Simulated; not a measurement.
Functionals compared on NH2 on the 1x1 (10-10) surface of wurtzite AlN (cut with top plane Al + N), one in a 2x1 cell, started at the site 'hollow Al-Al-N-N', in the program (plane waves, PAW). The structure was relaxed with PBE; the other rows are single points on it, each with its references at the same level. Cutoff 420 eV (500 eV for r2SCAN). The points keep PBE's geometry, so the relaxation of a polaron and the settling of charge on one site are left out.

Host crystal: wurtzite AlN, with a band gap (PBE, scalar-relativistic without spin-orbit coupling).

Slab: 35 atoms, 8.9 Å thick at the start under the adsorbate (thin: gaps and levels are the slab's own); k 3x4x1, smearing 0.01 eV, dipole-corrected; 16 atoms held, the rest relaxed; no symmetry held; spin-polarised, ending with about 1.0 μB a cell; orders that need a larger cell were not tried, no spin-orbit, no U, no dispersion correction. At the end it is bonded to Al. In PBE it is, or lies within 0.03 eV of, the lowest of the starts that converged. These notes are the PBE run's. RPBE: The program's check for a lower electronic state was not made. r2SCAN: The program's check for a lower electronic state was not made. Adsorption energies are against NH3(g) − ½ H2(g). A negative adsorption energy means that the adsorbate is more stable on the surface than in its reference.

| functional | adsorption energy (eV) | magnetic moment of the cell (μB) | rough cost of the single point |
|---|---|---|---|
| PBE | 0.27 | 1.00 | – |
| RPBE | 0.35 | 1.00 | roughly 2.7 core-minutes |
| r2SCAN | 0.04 | 1.00 | very roughly 5 core-minutes |

The program is a quantum-chemistry and plane-wave code.
